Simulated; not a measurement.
Consider a 32-atom cell of In(As,Sb) started in the zinc blende structure, site fractions As 0.875, Sb 0.125, short-range order -0.05 in the first shell of the mixed sites (0 is random, a negative value favours unlike neighbours), space group Fmm2 at the end, an ordered arrangement that its symmetry holds. Its start:

```yaml
crystal:
  lattice:
    - [-6.24611, 6.24606, 6.24611]
    - [6.24594, -6.24606, 6.24594]
    - [6.24611, 6.24606, -6.24611]
  atoms:
    - { symbol: In, position: [0.00037, 0.25000, 0.75037] }
    - { symbol: In, position: [0.99924, 0.49999, 0.49947] }
    - { symbol: In, position: [0.00085, 0.75000, 0.25085] }
    - { symbol: In, position: [0.24924, 0.00001, 0.74947] }
    - { symbol: In, position: [0.01616, 0.00019, 0.99949] }
    - { symbol: In, position: [0.23390, 0.23356, 0.48390] }
    - { symbol: In, position: [0.24947, 0.49999, 0.24924] }
    - { symbol: In, position: [0.48338, 0.75000, 0.73338] }
    - { symbol: In, position: [0.25021, 0.75000, 0.00069] }
    - { symbol: In, position: [0.49947, 0.00001, 0.49924] }
    - { symbol: In, position: [0.50037, 0.25000, 0.25037] }
    - { symbol: In, position: [0.76597, 0.49981, 0.74930] }
    - { symbol: In, position: [0.49930, 0.49981, 0.01597] }
    - { symbol: In, position: [0.75069, 0.75000, 0.50021] }
    - { symbol: In, position: [0.74949, 0.00019, 0.26616] }
    - { symbol: In, position: [0.75034, 0.26644, 0.00034] }
    - { symbol: As, position: [0.24687, 0.49981, 0.00041] }
    - { symbol: As, position: [0.24274, 0.75000, 0.74958] }
    - { symbol: As, position: [0.24955, 0.99654, 0.49955] }
    - { symbol: As, position: [0.49712, 0.24727, 0.00068] }
    - { symbol: As, position: [0.25341, 0.25273, 0.24985] }
    - { symbol: Sb, position: [0.50000, 0.49602, 0.75000] }
    - { symbol: As, position: [0.49958, 0.75000, 0.49274] }
    - { symbol: Sb, position: [0.75398, 0.00398, 0.00398] }
    - { symbol: As, position: [0.49705, 0.00019, 0.25060] }
    - { symbol: As, position: [0.75068, 0.24727, 0.74712] }
    - { symbol: As, position: [0.75041, 0.49981, 0.49687] }
    - { symbol: As, position: [0.00379, 0.75000, 0.00292] }
    - { symbol: As, position: [0.75292, 0.75000, 0.25379] }
    - { symbol: As, position: [0.00060, 0.00019, 0.74705] }
    - { symbol: As, position: [0.99985, 0.25273, 0.50341] }
    - { symbol: As, position: [0.00301, 0.50346, 0.25301] }
```

The mixing enthalpy is taken against the end members in the zinc blende type, relaxed in the same cell and mesh.

Calculation: PBE (plane waves to 420 eV, PAW). Spin–orbit coupling is left out; with elements this heavy it can move edges by tenths of an eV. Its k-point mesh 3×3×3, Fermi–Dirac width 0.01 eV.

```tsv
end member	weight	volume per atom (Å³)	PBE gap (eV)
InAs	0.875	29.65	0.00
InSb	0.125	36.43	0.00
```

Q: Predict the alloy's volume, bond lengths, mixing enthalpy and gap.

A: 
| Item | Value |
|---|---|
| volume per atom | 30.41 Å³ |
| As–In bonds | 2.686 Å on average, from 2.668 to 2.705 (56) |
| In–Sb bonds | 2.829 Å on average, from 2.822 to 2.834 (8) |
| mixing enthalpy per site of the mixed sublattice | 13 meV |
| departure of the mean lattice parameter from Vegard's line | under 0.15 %, inside the noise of the relaxations |
| PBE gap over the mesh and listed points off it | closed or nearly so |
